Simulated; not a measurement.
Worked calculations on one periodic cell of amorphous Ge22O40: Ge22O40, 62 atoms, volume 1029.7 Å³, made by a melt-quench on the CHGNet potential and relaxed with DFT. O atoms were pushed apart under 1.9 Å during the dynamics, to hinder bonds among them. It is a model cell: composition and starting density were chosen by hand, and all elements were melted together. These are PBE, scalar-relativistic without spin-orbit coupling (plane waves to 420 eV, PAW) values and carry that method's errors. Sampling: a 2×2×2 Γ-centred mesh; Fermi-Dirac width 0.02 eV; no spin polarisation. Its volume was relaxed, its shape was free, and it stands at a mean pressure of 0.0 GPa with stress components up to 0.0 GPa; the relaxation ran on the zone centre alone. Its density went from a set 3.98 to 3.61 g/cm³. The cell is small and was quenched far faster than a real film, so it is one sample of the glass.

Task: Count formal charges (Ge +4, O -2). What does the count lead one to expect at the Fermi level, and what does the calculation give?

Result: 22 × (+4) + 40 × (-2) = +8. 8 electrons are left on cation states, in cation-cation bonds, defect levels or the conduction band. On this mesh the highest filled and lowest empty level lie 2.29 eV apart, which parts defect or band states and needn't be the band gap.

The cell was scaled and its atoms relaxed again at each volume (the zone centre alone): 1029.7 Å³, 0.01 GPa; 1060.6 Å³, -0.59 GPa; 1091.5 Å³, -1.24 GPa.

Task: Estimate the bulk modulus over this range from B = −dP/d ln V.

Result: Between the ends: −(-1.24 − 0.01) / ln(1091.5/1029.7) = 21 GPa, a mean over the range at 0 K with the atoms relaxed.
